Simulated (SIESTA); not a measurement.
A user runs SIESTA on Rb2CrCl4 (C2/m, 7 atoms in the cell) and asks whether the run is sound. The aim is a self-consistent single point with DFT, GGA PBEsol, numerical atomic orbitals DZP, PseudoDojo PBEsol standard norm-conserving potentials (rewritten from UPF to PSML).

Cell that was meant: a = 5.1396 Å, b = 5.1396 Å, c = 8.8599 Å, α = 106.20°, β = 106.20°, γ = 89.99°.

Part of the input:

```
XC.authors                   PBEsol
PAO.BasisSize                DZP
PAO.EnergyShift              0.01 Ry
PAO.SplitNorm                0.001
PAO.SplitTailNorm            false
MeshCutoff                   300 Ry
%block kgrid.MonkhorstPack
    7   0   0  0.5
```

The program printed (abridged):

```
reinit: Reading from file input.fdf

reinit: System Name: Rb2CrCl4
reinit: System Label: rb2crcl4

NOTE on units for spin output:
   [... lines left out ...]
       -3.496399    0.000000    8.140791

outcell: Cell vector modules (Ang)   :    5.139638    5.139638    8.859869
outcell: Cell angles (23,13,12) (deg):    106.2044    106.2044     89.9927
outcell: Cell volume (Ang**3)        :    215.0462
new_DM -- step:     1
Initializing Density Matrix...

Attempting to read DM from file... Failed...
DM filled with atomic data (user-defined):

InitMesh: MESH = 54 x 54 x 90 = 262440
InitMesh: Mesh cutoff (required, used) =   300.000   333.223 Ry

stepf: Fermi-Dirac step function
        iscf     Eharris(eV)        E_KS(eV)     FreeEng(eV)     dDmax    Ef(eV) dHmax(eV)
   scf:    1    -5503.939445    -5616.906920    -5617.089421 34.588422  0.008779 52.030524
     spin moment: {S} , |S| = {        0.0        0.0    2.09245 }     2.09245
   scf:    2    -5696.427625    -5675.984963    -5676.018911 16.766907 -2.637595  8.523109
     spin moment: {S} , |S| = {        0.0        0.0    3.99847 }     3.99847
   scf:    3    -5677.681435    -5676.887223    -5676.920051  0.990207 -3.176069  5.723448
   [... lines left out ...]
     spin moment: {S} , |S| = {        0.0        0.0    4.00000 }     4.00000
   scf:   17    -5677.798300    -5677.798301    -5677.830838  0.000297 -4.275833  0.000667
     spin moment: {S} , |S| = {        0.0        0.0    4.00000 }     4.00000
   scf:   18    -5677.798300    -5677.798301    -5677.830838  0.000156 -4.275921  0.000541
     spin moment: {S} , |S| = {        0.0        0.0    4.00000 }     4.00000
   scf:   19    -5677.798301    -5677.798301    -5677.830838  0.000079 -4.275967  0.000451
     spin moment: {S} , |S| = {        0.0        0.0    4.00000 }     4.00000
SCF Convergence by DM+H criterion
max |DM_out - DM_in|         :     0.0000792017
max |H_out - H_in|      (eV) :     0.0004514203
SCF cycle converged after 19 iterations

Using DM_out to compute the final energy and forces

siesta: E_KS(eV) =            -5677.7983

siesta: E_KS - E_eggbox =     -5677.7983

siesta: Atomic forces (eV/Ang):
     1   -0.016176    0.000000    0.101806
     2    0.016176   -0.000000   -0.101806
     3   -0.000000   -0.000000   -0.000000
     4    0.000000   -0.000000    0.000000
     5    0.000000    0.000000    0.000000
     6    0.020415   -0.000000   -0.438208
     7   -0.020415    0.000000    0.438208
   Tot    0.000000   -0.000000    0.000000
   Max    0.438208
   Res    0.139068    sqrt( Sum f_i^2 / 3N )
   [... lines left out ...]
siesta: FreeEng =     -5677.830838
siesta: Cell volume =        215.046161 Ang**3
siesta:         -32.23056070        -36.51020031  kBar
   [... lines left out ...]
     1     0.165138    8.834862   -0.007167  Rb
     2     0.165138    8.834862   -0.007167  Rb
     3    -0.222589   14.222589    4.110435  Cr
     4     0.006591    6.993409   -0.021572  Cl
     5     0.006591    6.993409   -0.021572  Cl
     6    -0.060435    7.060435   -0.026478  Cl
     7    -0.060435    7.060435   -0.026478  Cl
 Total     0.000000                4.000000
```

Problem. Is this run sound? If not, what is wrong?

Solution. The run is not sound. The fault is a split norm that is too small. The split norm sets the radius at which the second zeta is split off (with PAO.SplitTailNorm false, by the norm of the tail and the inner parabola together). Too small a value puts this radius far out, so that the two zetas become very similar. To fix it, use the usual split norm. The run converged in 19 iterations without an error; against the sound input the free energy goes up by 10.9 meV/atom, the pressure moves little (-3.20 to -3.22 GPa), the largest force goes from 0.348 to 0.439 eV/Å and the size of the net moment stays at 0.57 μB/atom. The full log also holds: “* WARNING: effective split_norm is quite small. Orbitals will be very similar.”.

The sound input it was made from differs as follows (other fixes are possible):
```diff
-PAO.SplitNorm                0.001
-PAO.SplitTailNorm            false
```

With that input, the run converged in 17 iterations: free energy E − TS -5677.9074 eV; Fermi level (on the code's own zero) -4.12 eV; pressure -3.20 GPa; largest force (vector length) 0.348 eV/Å; size of the cell's spin moment 4.00 μB (DFT, GGA PBEsol, numerical atomic orbitals DZP, PseudoDojo PBEsol standard norm-conserving potentials (rewritten from UPF to PSML)).

On the sound input: the starting cell comes from a database of computed structures (which also holds hypothetical and non-ambient phases and stackings), without a prior relaxation at this level. Its lattice was rescaled by a random factor within 2.5 % of one. With one magnetic atom in the cell only a parallel order is possible. Values carry the incompleteness of an atom-centred basis. With a pressure of about -3 GPa the cell is away from its equilibrium volume at this level.
